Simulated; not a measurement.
# A computed series for FeNi3: magnetic orders

Consider FeNi3 in the Cu3Au type structure (space group Pm-3m, No. 221; a = 3.489 Å; ferromagnetic).

Each order is relaxed in cell and atoms; arrows give the starting signs on the magnetic atoms.

The values are results of PBEsol, without spin-orbit coupling, not measurements.

Notes on the quantities. energy relative to the base: σ→0; to 0.01 eV only: unlike meshes or grids.

| case | energy relative to the base | shortest interatomic distance |
|---|---|---|
| base | 0.00 eV/atom | 2.467 Å |
| ↑↑↓↓↑↓↓↓ start, q = (0, 0, 1/2), 8 atoms | 0.00 eV/atom | 2.467 Å |
| ↑↓↑↓↓↑↑↑ start, q = (0, 0, 1/2), 8 atoms | 0.00 eV/atom | 2.467 Å |
| non-magnetic | +0.23 eV/atom | 2.437 Å |
| ↑↓↑↓↑↓↑↑ start, q = (0, 0, 1/2), 8 atoms | 0.00 eV/atom | 2.467 Å |
| ↑↑↑↑↑↓↓↓ start, q = (0, 1/2, 1/2), 8 atoms | 0.00 eV/atom | 2.467 Å |

Other magnetic orders, which the real material may have, were not ruled out. No phonon test of stability was made. All four starts with mixed signs ended in the ferromagnetic state of the base, so their 0.00 eV/atom says nothing about the energy of antiparallel orders. Seeded moments were not kept for ↑↑↓↓↑↓↓↓ start, q = (0, 0, 1/2), 8 atoms, ↑↓↑↓↓↑↑↑ start, q = (0, 0, 1/2), 8 atoms, ↑↓↑↓↑↓↑↑ start, q = (0, 0, 1/2), 8 atoms and ↑↑↑↑↑↓↓↓ start, q = (0, 1/2, 1/2), 8 atoms. Spin-polarised in the final run: ↑↑↓↓↑↓↓↓ start, q = (0, 0, 1/2), 8 atoms, base, ↑↓↑↓↓↑↑↑ start, q = (0, 0, 1/2), 8 atoms, ↑↓↑↓↑↓↑↑ start, q = (0, 0, 1/2), 8 atoms and ↑↑↑↑↑↓↓↓ start, q = (0, 1/2, 1/2), 8 atoms; the other runs are not.
